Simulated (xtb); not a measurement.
xtb 6.7.1, GFN2-xTB: Cc1cc(F)c([Si](C)(C)c2c(F)c(F)c(C(C)(C)C)c(F)c2F)s1, 43 atoms. The geometry is a generated start, not checked to be a minimum at this level.

* **method**: GFN2-xTB
* **--acc**: 1 (default)
* **--etemp (K)**: 300 (default)
* **detailed input (--input)**: none: ANC optimiser, Lindh (1995) Hessian, microcycle=20, maxdispl=1.0, hlow=0.01 (default)
* **basis functions**: 127
* **valence electrons**: 132

The structure is relaxed from this start with --opt LEVEL for the levels crude, sloppy, loose, lax, normal, tight, vtight, extreme, once each. Up to the end of the extreme run atoms move by at most 0.92 Å along an axis.

**Question.** Choose the cheapest level whose final energy lies within 1 meV of that of extreme.

**Answer.** normal: 40 cycles against 68, ending 0.53 meV above.

| level | cycles | energy above the extreme run (meV) | gradient norm (eV/Å) |
|---|---|---|---|
| crude | 4 | 36 | 0.22 |
| sloppy | 6 | 30 | 0.11 |
| loose | 9 | 25 | 0.094 |
| lax | 24 | 4.7 | 0.094 |
| normal | 40 | 0.53 | 0.029 |
| tight | 45 | 0.32 | 0.015 |
| vtight | 65 | under 0.01 | 0.0023 |
| extreme | 68 | — | 0.0012 |
